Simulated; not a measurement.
**Computed paths: Nb vacancy in bcc Nb, neutral cell**

Consider Nb vacancy in bcc Nb, neutral cell. Level of theory: PBE, PAW (plane waves to 420 eV).

Cell of 36 host sites held at the relaxed PBE lattice; a 2×2×3 k-point mesh shifted by half a step; Fermi-Dirac width 0.10 eV, spin-restricted; finite-size errors left in. No zero-point or tunnelling terms. Forms of the defect that were not tried may lie lower.

Barriers: single points on a 3×3×4 k-point mesh shifted by half a step at the bands' geometries (they differ from the bands' own by up to 0.15 eV, and are uncertain by about as much).

| Route | Start site over the lowest site run (eV) | Hop (Å) | Forward barrier (eV) | Backward barrier (eV) | Neighbours at the start | Neighbours at the saddle | Saddle order | Forward, on the band's own sampling (eV) |
|---|---|---|---|---|---|---|---|---|
| a nearby Nb atom hops onto the vacant site | 0.00 | 2.71 | 0.60 | 0.60 | Nb at 2.83, 4 Nb at 2.87, Nb at 2.88, Nb at 2.94, 2 Nb at 3.22, Nb at 3.26, 3 Nb at 3.36 Å | 6 Nb at 2.83, Nb at 3.50, Nb at 3.51, 2 Nb at 3.56, 2 Nb at 3.58 Å | not checked, on a symmetry element | 0.44 |

Paths come from nudged elastic bands with a climbing image.  A band can be held on a symmetry element, so unchecked saddle points there may be too high.
